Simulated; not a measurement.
**ZnInGaO4: electrons 2.0×10^21 cm⁻³**

Take ZnInGaO₄ (space group R3m, No. 160; a = 3.3560 Å, c = 26.1115 Å (hexagonal axes)) as the base. This is an ordered model cell, with Ga and Zn on separate sites; in the real crystal they share sites at random.

The change: 0.170 electrons added to each primitive cell (7 atoms), a density of 2.0×10^21 cm⁻³, with a uniform compensating background at fixed cell, with the atoms relaxed, and a 300 K Fermi–Dirac width.

Level of theory: DFT with PBE, PAW potentials and a 420 eV plane-wave cutoff, no spin-orbit coupling. k-mesh 16×16×16 (Γ-centred); smearing 0.0259 eV (Fermi–Dirac).

```csv
quantity,base,changed,shift
gap between the host's bands,1.11 eV,1.08 eV,-0.03 eV
gap character,direct at Γ,direct at Γ,–
Fermi level relative to the doped band's edge (positive inside the band; to 0.05 eV),–,+1.65 eV,–
```

Charged cell with a jellium background: band edges are those of the host's band count, energies are not comparable with the neutral cell, and many-body gap narrowing is missing. No phonon test of stability was made.
